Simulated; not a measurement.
# TaC, response to strain

The parent structure is TaC in the rock salt structure (space group Fm-3m, No. 225; a = 4.462 Å).

Strains are applied to the cell and any free atomic positions relax.

Calculations: unnamed code, r2SCAN, PAW, cutoff 500 eV, no spin-orbit coupling.

```
isotropic strain (%)  pressure (GPa)
--------------------  --------------
-0.81                            8.7
-0.48                              ?
0                                0.0
0.57                            -5.6
```

Question: Fit P = P₀ − Bδ with δ = (1 + ε)³ − 1 to the rows shown and predict the withheld row.

Answer: Least squares on the printed values gives P₀ = 0.2 GPa, B = 347 GPa (a mean over the range) (largest residual 0.2 GPa); this predicts 5.2 GPa, and the run gives 5.0 GPa, 0.2 lower.

Stability against distortions was not tested. The final runs are not spin-polarised. An odd electron count without spin: TaC.
